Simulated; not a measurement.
Start of a relaxation of (V,W)N alloy cell VWN2 (rock salt start), prepared with a machine-learned potential:

```xyz
16
Lattice="0.0000 4.2529 4.2529 4.2529 0.0000 4.2529 4.2515 4.2515 0.0014" Properties=species:S:1:pos:R:3 pbc="T T T"
W      0.0000     0.0000     0.0000
V      2.1258     2.1258     0.0007
W      2.1265     0.0000     2.1265
V      4.2522     2.1258     2.1271
W      0.0000     2.1265     2.1265
V      2.1258     4.2522     2.1271
W      2.1265     2.1265     4.2529
V      4.2522     4.2522     4.2536
N      2.1938     2.1938     2.0591
N      4.1842     4.1842     2.1951
N      4.3202     2.1938     4.1856
N      6.3107     4.1842     4.3216
N      2.1938     4.3202     4.1856
N      4.1842     6.3107     4.3216
N      4.3202     4.3202     6.3121
N      6.3107     6.3107     6.4481
```

These are PBE (plane waves to 420 eV, PAW) values and carry that method's errors. Spin–orbit coupling is left out; the runs are not spin-polarised. Its k-point mesh 5×5×5, Fermi–Dirac width 0.05 eV.

Held fixed: nothing of the cell; free forces relaxed under 0.03 eV/Å.

Q: What does it relax into, and how much energy is released?

A: The energy falls by 0.352 eV, and the end has space group R-3m, which the start had and the run cannot lower.

```xyz
16
Lattice="0.0000 4.0569 4.0569 4.0569 0.0000 4.0569 4.4370 4.4370 -0.3800" Properties=species:S:1:pos:R:3 pbc="T T T"
W      0.0000     0.0000     0.0000
V      2.2185     2.2185    -0.1900
W      2.0285     0.0000     2.0285
V      4.2469     2.2185     1.8384
W      0.0000     2.0285     2.0285
V      2.2185     4.2469     1.8384
W      2.0285     2.0285     4.0569
V      4.2469     4.2469     3.8669
N      2.1721     2.1721     1.8849
N      4.2934     4.2934     1.7920
N      4.2005     2.1721     3.9133
N      6.3218     4.2934     3.8205
N      2.1721     4.2005     3.9133
N      4.2934     6.3218     3.8205
N      4.2005     4.2005     5.9418
N      6.3218     6.3218     5.8489
```
